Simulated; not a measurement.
Consider the formation energy of V_Sc in Sc (hcp, P6₃/mmc). Reaction: 35 Sc (hcp) → cell A.

Cell A: a supercell of 36 sites of Sc (hcp, P6₃/mmc) with one empty Sc site amid 12 Sc; spin state with PBE: run without spin, k-point mesh 4×4×4.
```
Sc
1.0
    9.95342     0.00000     0.00000
   -4.97671     8.61991     0.00000
    0.00000     0.00000    10.36969
Sc
35
Cartesian
  0.00000   1.90524   2.61119
  0.00000   0.00000   5.18484
  0.00000   1.90524   7.75850
 -1.69506   2.88918   0.00000
 -1.66424   4.78576   2.57346
 -1.65008   2.87628   5.18484
 -1.66424   4.78576   7.79622
 -3.32213   5.70735   0.00000
 -3.32672   7.66729   2.61119
 -3.31081   5.75276   5.18484
 -3.32672   7.66729   7.75850
  3.34964   0.02337   0.00000
  3.33285   1.92422   2.60230
  3.31597  -0.00913   5.18484
  3.33285   1.92422   7.76739
  1.69506   2.88918   0.00000
  1.66424   4.78576   2.57346
  1.65008   2.87628   5.18484
  1.66424   4.78576   7.79622
  0.00000   5.74661   0.00000
  0.00000   7.66831   2.57346
  0.00000   5.74661   5.18484
  0.00000   7.66831   7.79622
  6.60378   0.02337   0.00000
  6.62056   1.92422   2.60230
  6.63745  -0.00913   5.18484
  6.62056   1.92422   7.76739
  4.97671   2.87330   0.00000
  4.97671   4.77146   2.60230
  4.97671   2.87330   5.18484
  4.97671   4.77146   7.76739
  3.32213   5.70735   0.00000
  3.32672   7.66729   2.61119
  3.31081   5.75276   5.18484
  3.32672   7.66729   7.75850
```

Reference: Sc (hcp, P6₃/mmc), 36 atoms in the cell, the relaxed perfect crystal repeated, atoms not moved again, k-point mesh 4×4×4 on the run's own vectors.

Plane-wave PAW calculations with the program, its PAW set soft_1, cutoff 500 eV. The structures are at rest with PBE, within the held lattices; other levels are single points on them. Neutral cells; Fermi-Dirac smearing of at most 0.10 eV in the solids, energies taken to zero width. The lattices are those relaxed with PBE, so at other levels the solids can be strained. Larger cells are relaxed from a start prepared with the learned potential CHGNet, on a coarser mesh till forces fall under 0.03 eV/Å, which some starts already meet. A dispersion term (D3(BJ), or D4 for r2SCAN) was computed beside these levels and is taken off wherever the name lacks it. Space groups of crystals are read within 0.01 Å. No zero-point or thermal terms. No structure search was made; lower ones may exist. Values are for these cell sizes. Mesh and cell size may move defect energies by 0.1 eV or more. Cell A has symmetry P-6m2 within 0.02 Å and got no random move, so less symmetric positions, which may lie lower, weren't tried.

Predict the value from r2SCAN.

2.10 eV, for 35 Sc (hcp) → cell A.
